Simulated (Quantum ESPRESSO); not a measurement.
A user runs Quantum ESPRESSO on LaAlGe (I4_1md, 6 atoms in the cell) and asks whether the run is sound. The aim is a self-consistent single point with DFT, LDA (PZ), plane waves, GBRV 1.5 ultrasoft (LDA) pseudopotentials.

Cell that was meant: a = 8.0230 Å, b = 8.0230 Å, c = 8.0230 Å, α = 148.64°, β = 148.64°, γ = 44.93°.

Part of the input:

```fortran
    ibrav = 0
    nat = 6
    ntyp = 3
    ecutwfc = 25
    ecutrho = 125
    occupations = 'smearing'
    smearing = 'gauss'
    degauss = 0.0073499
```

The program printed (abridged):

```
     Message from routine setup:
     using ibrav=0 with symmetry is DISCOURAGED, use correct ibrav instead
     G-vector sticks info
   [... lines left out ...]
        k(    2) = (   0.2643304   0.2643304   0.0000000), wk =   0.0233236
        k(    3) = (   0.5286609   0.5286609   0.0000000), wk =   0.0233236
   [... 37 lines left out ...]

     Dense  grid:    22221 G-vectors     FFT dimensions: (  60,  60,  54)

     Smooth grid:    15857 G-vectors     FFT dimensions: (  60,  60,  50)

     Initial potential from superposition of free atoms

     starting charge      55.9369, renormalised to      56.0000

     negative rho (up, down):  1.667E-01 0.000E+00
     Self-consistent Calculation

     iteration #  1     ecut=    25.00 Ry     beta= 0.30

     Threshold (ethr) on eigenvalues was too large:
     Diagonalizing with lowered threshold

     negative rho (up, down):  1.556E-01 0.000E+00

     total energy              =    -643.96336098 Ry
     estimated scf accuracy    <       0.07173696 Ry

     iteration #  2     ecut=    25.00 Ry     beta= 0.30

     negative rho (up, down):  1.390E-01 0.000E+00

     total energy              =    -643.95414394 Ry
     estimated scf accuracy    <       0.02354351 Ry

     iteration #  3     ecut=    25.00 Ry     beta= 0.30

     negative rho (up, down):  1.336E-01 0.000E+00

     total energy              =    -643.95742947 Ry
     estimated scf accuracy    <       0.00112594 Ry

   [... 11 blocks of this kind left out ...]

     iteration # 15     ecut=    25.00 Ry     beta= 0.30

     negative rho (up, down):  1.307E-01 0.000E+00

     total energy              =    -643.95763473 Ry
     estimated scf accuracy    <          7.9E-11 Ry

     iteration # 16     ecut=    25.00 Ry     beta= 0.30

     negative rho (up, down):  1.307E-01 0.000E+00
     End of self-consistent calculation

     the Fermi energy is    10.4456 ev

!    total energy              =    -643.95763473 Ry
     estimated scf accuracy    <          3.9E-13 Ry
     smearing contrib. (-TS)   =      -0.00060885 Ry
     internal energy E=F+TS    =    -643.95702587 Ry

     convergence has been achieved in  16 iterations

     negative rho (up, down):  1.307E-01 0.000E+00

     Forces acting on atoms (cartesian axes, Ry/au):

     atom    1 type  1   force =     0.00000000    0.00000000   -0.00264747
     atom    2 type  1   force =     0.00000000    0.00000000   -0.00264747
     atom    3 type  2   force =     0.00000000    0.00000000    0.00012823
     atom    4 type  2   force =     0.00000000    0.00000000    0.00012823
   [... lines left out ...]
     Total force =     0.005171     Total SCF correction =     0.000001
   [... lines left out ...]

     negative rho (up, down):  1.307E-01 0.000E+00
          total   stress  (Ry/bohr**3)                   (kbar)     P=     -281.34
  -0.00189116   0.00000000   0.00000000         -278.20        0.00        0.00
   0.00000000  -0.00189116   0.00000000            0.00     -278.20        0.00
   0.00000000   0.00000000  -0.00195515            0.00        0.00     -287.61

   JOB DONE.
```

Can these results be used? Check the input.

The run is not sound. The fault is an energy in the wrong unit. A bare number is read in the key's own unit, and eV, Ry (13.6 eV) and Ha (27.2 eV) lie far apart, so the setting ends up far from the one that was meant. To fix it, convert the value to the unit that the key expects. The run converged in 16 iterations without an error; against the sound input the free energy goes up by 579 meV/atom, the pressure goes from -3.32 to -28.13 GPa and the largest force moves little (0.067 to 0.068 eV/Å).

The sound input it was made from differs as follows (other fixes are possible):
```diff
-    ecutwfc = 25
-    ecutrho = 125
+    ecutwfc = 50
+    ecutrho = 250
```

With that input, the run converged in 15 iterations: free energy E − TS -8764.9622 eV; Fermi level (on the code's own zero) 10.45 eV; pressure -3.32 GPa; largest force (vector length) 0.067 eV/Å (DFT, LDA (PZ), plane waves, GBRV 1.5 ultrasoft (LDA) pseudopotentials).

On the sound input: the starting cell comes from a database of published, mostly measured structures (it also holds non-ambient and calculated ones), without a prior relaxation at this level. With a pressure of about -3 GPa the cell is away from its equilibrium volume at this level.
